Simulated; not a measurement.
## Cu on the 1x1 (0001) surface of corundum (cut with top plane Al), one in a 1x1 cell, started at the site 'bridge O-O (span 2.6 Å)'

Host crystal: corundum, with a band gap (PBE, scalar-relativistic without spin-orbit coupling).

The numbers are results of PBE (plane waves to 420 eV, PAW), not measurements.

Model: 21-atom slab, 6.7 Å thick at the start under the adsorbate (thin: gaps and levels are the slab's own), 6x6x1 mesh, Fermi-Dirac 0.01 eV, dipole correction, 9 atoms held, the rest relaxed; no symmetry held; spin-polarised, ending with about 0.1 μB a cell, a value that depends on the mesh; orders that need a larger cell were not tried, no spin-orbit, no U, no dispersion correction. The slab shows no gap over 0.04 eV on its mesh. At the end it is bonded to 4 Al + 3 O. In PBE it is, or lies within 0.03 eV of, the lowest of the starts that converged.

```
Item                                                                                                                                                              Result
--------------------------------------------------------------------------------------  --------------------------------------------------------------------------------
adsorption energy against an atom of fcc Cu                                                                                                                      2.53 eV
change of the step from the bottom to the top vacuum level, against the clean slab                                                                               0.76 eV
energy released by relaxation                                                                                                                                    0.84 eV
height of the binding atom over the mean of the host atoms within 0.3 Å of the top one                                                                           0.963 Å
nearest host atoms of the binding atom                                                                                             O at 2.18 Å, O at 2.19 Å, O at 2.19 Å
largest move of a host atom                                                                                                                                       0.51 Å
caution                                                                                 the clean host was not checked against rearrangement in a larger or rattled cell
note                                                                                                     in the relaxation the adsorbate left its starting site by 0.8 Å
cost                                                                                                                                        very roughly 30 core-minutes
```

A negative adsorption energy means that the adsorbate is more stable on the surface than in its reference.
